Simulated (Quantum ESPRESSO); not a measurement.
Worked example: self-consistent single point of Li₃N (P1, 4 atoms in the cell) in Quantum ESPRESSO.

Level of theory: PBE, SSSP 1.1.2 efficiency (PBE) pseudopotentials (plane waves; Quantum ESPRESSO 7.5).

The change in words: atoms moved at random. Reference geometry:
```yaml
crystal:
  lattice:
    - [3.57255, 0.00000, 0.00000]
    - [-1.78628, 3.09392, 0.00000]
    - [0.00000, 0.00000, 3.81494]
  atoms:
    - { symbol: Li, position: [0.00000, 0.00000, 0.50000] }
    - { symbol: Li, position: [0.33333, 0.66667, 0.00000] }
    - { symbol: Li, position: [0.66667, 0.33333, 0.00000] }
    - { symbol: N, position: [0.00000, 0.00000, 0.00000] }
```

Reference input (self-consistent single point, DFT, PBE, plane waves, SSSP 1.1.2 efficiency (PBE) pseudopotentials): ecutwfc = 45 Ry; ecutrho = 360 Ry; occupations = fixed; potentials = {Li: li_pbe_v1.4.uspp.F.UPF, N: N.pbe-n-radius_5.UPF}; K_POINTS = automatic 6 6 5 0 0 0; nbnd = 9; conv_thr = 1e-08 Ry. This run's input differs from it in these lines:

```diff
@@ -24,6 +24,6 @@
 ATOMIC_POSITIONS crystal
-Li    0.000000000    0.000000000    0.500000000
-Li    0.333333333    0.666666667    0.000000000
-Li    0.666666667    0.333333333    0.000000000
-N     0.000000000    0.000000000    0.000000000
+Li    0.006725000   -0.005161000    0.490601000
+Li    0.313614000    0.653208000    0.009449000
+Li    0.676791000    0.328391000    0.003936000
+N     0.002871000    0.023562000   -0.003986000
 K_POINTS automatic
@@ -31,4 +31,4 @@
 CELL_PARAMETERS angstrom
-   3.572549968     0.000000000     0.000000000
-  -1.786274984     3.093919028     0.000000000
+   3.572550000     0.000000000     0.000000000
+  -1.786275000     3.093919000     0.000000000
    0.000000000     0.000000000     3.814937000
```

The program printed (abridged):

```
     Self-consistent Calculation

     iteration #  1     ecut=    45.00 Ry     beta= 0.70

     total energy              =     -63.60931469 Ry
     estimated scf accuracy    <       0.32824869 Ry

     iteration #  2     ecut=    45.00 Ry     beta= 0.70

     total energy              =     -63.62703565 Ry
     estimated scf accuracy    <       0.43181244 Ry

     iteration #  3     ecut=    45.00 Ry     beta= 0.70

     total energy              =     -63.71062422 Ry
     estimated scf accuracy    <       0.00916659 Ry

   [... 7 blocks of this kind left out ...]

     iteration # 11     ecut=    45.00 Ry     beta= 0.70

     total energy              =     -63.71368755 Ry
     estimated scf accuracy    <       0.00000003 Ry

     iteration # 12     ecut=    45.00 Ry     beta= 0.70
     End of self-consistent calculation

     highest occupied, lowest unoccupied level (ev):     2.6118    3.7091

!    total energy              =     -63.71368755 Ry
     estimated scf accuracy    <          2.5E-10 Ry

     convergence has been achieved in  12 iterations

     Forces acting on atoms (cartesian axes, Ry/au):

     atom    1 type  1   force =    -0.00359025    0.00200879    0.01210717
     atom    2 type  1   force =     0.01709724    0.01868252   -0.00687405
     atom    3 type  1   force =    -0.02426202    0.00308581   -0.00716608
     atom    4 type  2   force =     0.01075503   -0.02377713    0.00193296

     Total force =     0.046759     Total SCF correction =     0.000003

          total   stress  (Ry/bohr**3)                   (kbar)     P=       32.31
   0.00027174   0.00008226  -0.00000119           39.97       12.10       -0.18
   0.00008226   0.00024593   0.00000470           12.10       36.18        0.69
  -0.00000119   0.00000470   0.00014132           -0.18        0.69       20.79

   JOB DONE.
```

The run converged in 12 iterations. Against the reference run the free energy rises by 17.8 meV/atom, the pressure goes from 2.73 to 3.23 GPa, the largest force goes from 0.000 to 0.675 eV/Å and the gap on the mesh goes from 1.199 to 1.097 eV.

The starting cell comes from a database of computed structures (which also holds hypothetical and non-ambient phases and stackings), without a prior relaxation at this level. Its lattice was rescaled by a random factor within 2.5 % of one. For this run, on top of that: atoms moved at random. With a pressure of about 3 GPa the cell is away from its equilibrium volume at this level.
